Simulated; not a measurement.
For antifluorite Rb₂S, PBEsol (PAW) gives:

* **lattice parameter a**: 7.674 Å
* **bulk modulus B0**: 17.6 GPa
* **cohesive energy**: 2.71 eV/atom
* **band gap**: 2.00 eV

What does r²SCAN (plane waves, PAW) give for the same quantities?


- lattice constant a: 7.771 Å (rises by 1.3 %)
- bulk modulus: 17.6 GPa (is nearly the same)
- cohesive energy: 2.69 eV/atom (hardly moves)
- band gap: 2.36 eV (grows by 0.36 eV)

Changes are worked out from the printed values.

Unless a cell is named, each level is at its own relaxed cell (PBEsol 37.66, r²SCAN 39.10 Å³/atom).

Spin–orbit coupling is included only where a level's name says +SOC; with heavier elements it mostly lowers gaps and can invert bands. Density-functional gaps are differences of (generalised) Kohn–Sham levels.

Caveats: the bulk modulus is −V dP/dV from two relaxed cells at ±2 % in volume (PBEsol, r²SCAN). The program's density-functional and Hartree–Fock values are scalar-relativistic unless marked +SOC, with PAW data made under PBE.
